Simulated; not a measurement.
Starting structure for the (111) surface of silicon, 2x1 π-bonded chains, buckling started one way (bottom of the slab: 2 H on 2 bottom sites).

```yaml
crystal:
  lattice:
    - [3.86787, 0.00000, 0.00000]
    - [0.00000, 6.69935, 0.00000]
    - [0.00000, 0.00000, 28.00000]
  atoms:
    - { symbol: Si, position: [0.00000, 0.00000, 0.34399] }
    - { symbol: Si, position: [0.50000, 0.50000, 0.34399] }
    - { symbol: Si, position: [0.00000, 0.33333, 0.37219] }
    - { symbol: Si, position: [0.50000, 0.83333, 0.37219] }
    - { symbol: Si, position: [0.00000, 0.33333, 0.45678] }
    - { symbol: Si, position: [0.50000, 0.83333, 0.45678] }
    - { symbol: Si, position: [0.50000, 0.16667, 0.48498] }
    - { symbol: Si, position: [0.00000, 0.66667, 0.48498] }
    - { symbol: Si, position: [0.50000, 0.16667, 0.56957] }
    - { symbol: Si, position: [0.00000, 0.66667, 0.56957] }
    - { symbol: Si, position: [0.00000, 0.00000, 0.59777] }
    - { symbol: Si, position: [0.50000, 0.50000, 0.59777] }
    - { symbol: Si, position: [0.00000, 0.16423, 0.67207] }
    - { symbol: Si, position: [0.50000, 0.33593, 0.67207] }
    - { symbol: Si, position: [0.00000, 0.83577, 0.69458] }
    - { symbol: Si, position: [0.50000, 0.66407, 0.70887] }
    - { symbol: H, position: [0.00000, 0.00000, 0.29113] }
    - { symbol: H, position: [0.50000, 0.50000, 0.29113] }
```

Level of theory: PBE (plane waves to 420 eV, PAW).

Model: 18-atom slab, 11.7 Å thick at the start with caps and adatoms (thin: gaps and levels are the slab's own), 7x4x1 mesh, Fermi-Dirac 0.025 eV, dipole correction, 4 atoms held, the rest relaxed; held to the start's symmetry, so lower structures may exist; no spin, no spin-orbit, no U. Held atoms (counted from 1): 1, 2, 3, 4.

Question: Which atoms move most when this structure relaxes, how far, and what energy is gained?

Answer: the energy falls by 0.62 eV. In PBE it is, or lies within 0.01 eV a 1x1 cell of, the lowest of the 4 structures of its composition computed so far; subsurface sites and larger cells were not tried. Moves over a fifth of the largest (Å, atoms counted from 1):

```json
[
 {"atom": "Si16", "Δx": "0.00", "Δy": "0.02", "Δz": "0.44"},
 {"atom": "Si14", "Δx": "0.00", "Δy": "0.23", "Δz": "0.16"},
 {"atom": "Si15", "Δx": "0.00", "Δy": "-0.03", "Δz": "0.24"},
 {"atom": "Si9", "Δx": "0.00", "Δy": "0.01", "Δz": "-0.15"},
 {"atom": "Si10", "Δx": "0.00", "Δy": "0.03", "Δz": "0.14"},
 {"atom": "Si13", "Δx": "0.00", "Δy": "0.00", "Δz": "0.14"},
 {"atom": "Si11", "Δx": "0.00", "Δy": "0.12", "Δz": "-0.01"},
 {"atom": "Si7", "Δx": "0.00", "Δy": "-0.01", "Δz": "-0.10"}
]
```

Path of the relaxation:

```csv
step,E − E_final (eV),largest force component (eV/Å)
1,0.616,2.175
2,0.094,0.784
3,0.008,0.132
4,0.001,0.066
6,0.000,0.015
```
